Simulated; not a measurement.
For Sc (Fm-3m, No. 225, 1 atom in the cell; start mp-36; another form than the element's usual one), PBEsol (PAW) gives:

| Property | Value |
|---|---|
| lattice parameter a | 4.554 Å |
| bulk modulus | 53.8 GPa |
| cohesive energy | 4.49 eV/atom |

Q: What does r²SCAN (PAW) give for the same quantities?

A: 
- lattice constant a: 4.650 Å (rises by 2.1 %)
- bulk modulus: 52.3 GPa (shrinks by 2.8 %)
- cohesive energy: 3.92 eV/atom (shrinks by 0.57 eV/atom)

Changes are worked out from the printed values.

Unless a cell is named, each level is at its own relaxed cell (PBEsol 23.60, r²SCAN 25.14 Å³/atom).

The crystal itself was run without spin with PBEsol, r²SCAN; a magnetic state was not tried in these runs. The free atom behind the cohesive energy was set up with a moment of 1 μB with PBEsol but 3 μB with r²SCAN, so the change in cohesive energy also holds a change of atomic state; the real atom's ground state is a doublet (one unpaired electron).

Caveats: the bulk modulus is −V dP/dV from two relaxed cells at ±2 % in volume (PBEsol, r²SCAN); the relaxation could not lower the start's symmetry, so the cell can be a saddle point above a distorted one (PBEsol, r²SCAN). The program's density-functional and Hartree–Fock values are scalar-relativistic unless marked +SOC, with PAW data made under PBE.

A start named mp-… is a Materials Project structure, which need not be a measured phase.
